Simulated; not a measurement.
This concerns the energy change from cell B to cell A (net 1 C taken out and 1 Si added, other atoms rearranged, in a slab cell with nine atoms a plane). Reaction: cell B + Si (diamond) → cell A + C (graphite). Negative: the products are lower in energy.

Cell A: a slab of C (diamond, Fd-3m) cut along (111), 74 atoms, hexagonal cell of 7.55 Å (49.3 Å²), symmetry Cm within 0.02 Å, 9.2 Å thick under 16 Å of vacuum, in-plane vectors held at the crystal's; planes from bottom to top: H9 | C9 × 5 | SiC8 | H8 | H2O, its two faces unlike (dipole correction applied); added, foreign or displaced atoms, above the top plane and below the bottom plane: Si bound to 3 C at 1.78 Å; 17 times H bound to 1 C at 1.11 Å; H2O with no bond to the solid, its shortest O···C distance 3.77 Å, with the Si atom nearer; spin state with PBE: net moment 1.0 μB a cell, k-point mesh 4×4×1.
```xyz
74
Lattice="7.5455 0.0000 0.0000 3.7728 6.5346 0.0000 0.0000 0.0000 25.0482" Properties=species:S:1:pos:R:3 pbc="T T T"
C      0.0000     0.0531     9.1003
C      2.5180     0.0541     9.1113
C      5.0275     0.0541     9.1113
C      1.2599     2.2330     9.1111
C      3.7728     2.2311     9.1222
C      6.2856     2.2330     9.1111
C      2.5147     4.4064     9.1108
C      5.0308     4.4064     9.1108
C      7.5455     4.4093     9.1058
C      1.2584     0.7795     9.5892
C      3.7728     0.7806     9.6088
C      6.2871     0.7795     9.5892
C      2.5164     2.9564     9.6084
C      5.0291     2.9564     9.6084
C      7.5455     2.9586     9.5943
C      3.7728     5.1347     9.5884
C      6.2891     5.1346     9.5941
C      8.8019     5.1346     9.5941
C      1.2566     0.7784    11.1340
C      3.7728     0.7802    11.1635
C      6.2889     0.7784    11.1340
C      2.5162     2.9566    11.1630
C      5.0293     2.9566    11.1630
C      7.5455     2.9581    11.1418
C      3.7728     5.1369    11.1327
C      6.2887     5.1350    11.1415
C      8.8023     5.1350    11.1415
C      7.5455     1.5050    11.6440
C      2.5105     1.5024    11.6718
C      5.0350     1.5024    11.6718
C      8.8021     3.6838    11.6591
C      3.7728     3.6895    11.6704
C      6.2889     3.6838    11.6591
C     10.0609     5.8614    11.6438
C      5.0301     5.8614    11.6438
C      7.5455     5.8602    11.6590
C      7.5455     1.5057    13.1876
C      2.4095     1.4433    13.2226
C      5.1360     1.4433    13.2226
C      8.7993     3.6856    13.2043
C      3.7728     3.8056    13.2188
C      6.2918     3.6856    13.2043
C     10.0596     5.8609    13.1864
C      5.0314     5.8609    13.1864
C      7.5455     5.8572    13.2032
C      0.0000     0.0523    13.6742
C      2.4836     0.0187    13.6901
C      5.0619     0.0187    13.6901
C      1.2129     2.2204    13.6888
Si     3.7728     2.2334    14.0457
C      6.3326     2.2204    13.6888
C      2.5023     4.4531    13.6888
C      5.0432     4.4531    13.6888
C      7.5455     4.4098    13.6921
H      0.0000     0.0539     7.9918
H      2.5291     0.0571     8.0030
H      5.0164     0.0571     8.0030
H      1.2678     2.2410     8.0029
H      3.7728     2.2309     8.0139
H      6.2777     2.2410     8.0029
H      2.5113     4.3951     8.0025
H      5.0342     4.3951     8.0025
H      7.5455     4.4091     7.9974
H      0.0000     0.0513    14.7839
H      2.4750    -0.0201    14.7981
H      5.0705    -0.0201    14.7981
H      1.1758     2.2269    14.7997
H      6.3697     2.2269    14.7997
H      2.4807     4.4816    14.7988
H      5.0648     4.4816    14.7988
H      7.5455     4.4140    14.7997
O      3.7728     0.6151    17.1873
H      4.5303     1.1838    16.9684
H      3.0152     1.1838    16.9684
```

Cell B: a slab of C (diamond, Fd-3m) cut along (111), 74 atoms, hexagonal cell of 7.55 Å (49.3 Å²), symmetry Cm within 0.02 Å, 8.8 Å thick under 16 Å of vacuum, in-plane vectors held at the crystal's; planes from bottom to top: H9 | C9 × 4 | C18 | H8 | H2 | O, its two faces unlike (dipole correction applied); added, foreign or displaced atoms, above the top plane and below the bottom plane: 17 times H bound to 1 C at 1.11 Å; H2O with no bond to the solid, its nearest contact O···C 3.22 Å; spin state with PBE: net moment 1.0 μB a cell, k-point mesh 4×4×1.
```
CELL_PARAMETERS angstrom
      7.54550     0.00000     0.00000
      3.77275     6.53459     0.00000
      0.00000     0.00000    24.59945
ATOMIC_POSITIONS crystal
  C  0.99982 0.00036 0.37044
  C  0.33318 0.00028 0.37053
  C  0.66654 0.00028 0.37053
  C  0.99974 0.33372 0.37053
  C  0.33315 0.33370 0.37055
  C  0.66654 0.33372 0.37053
  C  0.99974 0.66709 0.37053
  C  0.33317 0.66709 0.37053
  C  0.66648 0.66704 0.37058
  C  0.11090 0.11143 0.39026
  C  0.44430 0.11140 0.39029
  C  0.77767 0.11143 0.39026
  C  0.11084 0.44485 0.39028
  C  0.44430 0.44485 0.39028
  C  0.77758 0.44483 0.39037
  C  0.11089 0.77822 0.39026
  C  0.44428 0.77813 0.39038
  C  0.77759 0.77813 0.39038
  C  0.11079 0.11129 0.45327
  C  0.44432 0.11135 0.45332
  C  0.77791 0.11129 0.45327
  C  0.11082 0.44487 0.45331
  C  0.44431 0.44487 0.45331
  C  0.77759 0.44482 0.45335
  C  0.11077 0.77846 0.45328
  C  0.44426 0.77816 0.45336
  C  0.77759 0.77816 0.45336
  C  0.88869 0.22261 0.47413
  C  0.22180 0.22236 0.47377
  C  0.55583 0.22236 0.47377
  C  0.88866 0.55595 0.47419
  C  0.22181 0.55638 0.47377
  C  0.55539 0.55595 0.47419
  C  0.88869 0.88922 0.47417
  C  0.22208 0.88922 0.47417
  C  0.55540 0.88920 0.47420
  C  0.88876 0.22247 0.53709
  C  0.22237 0.22276 0.53769
  C  0.55486 0.22276 0.53769
  C  0.88861 0.55605 0.53717
  C  0.22227 0.55545 0.53767
  C  0.55534 0.55605 0.53717
  C  0.88869 0.88925 0.53714
  C  0.22206 0.88925 0.53714
  C  0.55539 0.88922 0.53716
  C  0.99984 0.00032 0.55697
  C  0.33359 0.99986 0.55718
  C  0.66655 0.99986 0.55718
  C  0.99933 0.33412 0.55703
  C  0.33312 0.33376 0.55276
  C  0.66655 0.33412 0.55703
  C  0.99940 0.66709 0.55716
  C  0.33352 0.66709 0.55716
  C  0.66646 0.66707 0.55698
  H  0.99982 0.00036 0.32538
  H  0.33333 0.00009 0.32548
  H  0.66658 0.00009 0.32548
  H  0.99955 0.33386 0.32547
  H  0.33315 0.33369 0.32550
  H  0.66659 0.33386 0.32547
  H  0.99955 0.66714 0.32547
  H  0.33331 0.66714 0.32547
  H  0.66648 0.66705 0.32552
  H  0.99987 0.00026 0.60198
  H  0.33426 0.99887 0.60214
  H  0.66686 0.99887 0.60214
  H  0.99741 0.33432 0.60207
  H  0.66827 0.33432 0.60207
  H  0.99881 0.66783 0.60214
  H  0.33336 0.66783 0.60214
  H  0.66635 0.66729 0.60198
  O  0.33338 0.33325 0.68366
  H  0.43193 0.33569 0.65866
  H  0.23238 0.33569 0.65866
```

Reference: C (graphite, P6₃/mmc), 4 atoms in the cell, k-point mesh 18×18×6 on the run's own vectors. Conventional cell: a = 2.465 Å, b = 2.465 Å, c = 6.741 Å, α = 90.00°, β = 90.00°, γ = 120.00°.

Reference: Si (diamond, Fd-3m), 2 atoms in the cell, k-point mesh 10×10×10 on the run's own vectors. Conventional cell: a = 5.421 Å, b = 5.421 Å, c = 5.421 Å, α = 90.00°, β = 90.00°, γ = 90.00°.

Plane-wave PAW calculations with the program, its PAW set soft_1, cutoff 420 eV, 500 eV for r2SCAN. The structures are at rest with PBE+D3(BJ), within the held lattices; other levels are single points on them. HSE06 runs on coarser k-point meshes, mended by the PBE difference between the two meshes. Some cells are metallic or hold partly filled levels, where a hybrid on a coarse mesh is less sure. Neutral cells; Fermi-Dirac smearing of at most 0.05 eV in the solids, energies taken to zero width. The lattices are those relaxed with PBE+D3(BJ), so at other levels the solids can be strained, which adds to the spread. Larger cells are relaxed from a start prepared with the learned potential CHGNet, on a coarser mesh till forces fall under 0.03 eV/Å, which some starts already meet. A dispersion term (D3(BJ), or D4 for r2SCAN) was computed beside these levels and is taken off wherever the name lacks it. Space groups of crystals are read within 0.01 Å. Nuclei at rest; no vibrational terms. No structure search was made; lower ones may exist. No search over spin orders was made beyond those shown. Values are for these cell sizes. Cell A has symmetry Cm within 0.02 Å and got no random move, so less symmetric positions, which may lie lower, weren't tried. Cell B has symmetry Cm within 0.02 Å and got no random move, so less symmetric positions, which may lie lower, weren't tried.

Problem. What value does PBE+D3(BJ) give?

Solution. 2.54 eV, for cell B + Si (diamond) → cell A + C (graphite).

Problem. List the value at the remaining levels and say how far they part.

Solution. 
| Method | value (eV) | less PBE+D3(BJ) |
|---|---|---|
| PBE | 2.61 | 0.07 |
| r2SCAN | 2.62 | 0.08 |
| r2SCAN+D4 | 2.58 | 0.04 |
| HSE06 | 2.53 | -0.01 |

The levels shown span 0.09 eV, from HSE06 (2.53) to r2SCAN (2.62).
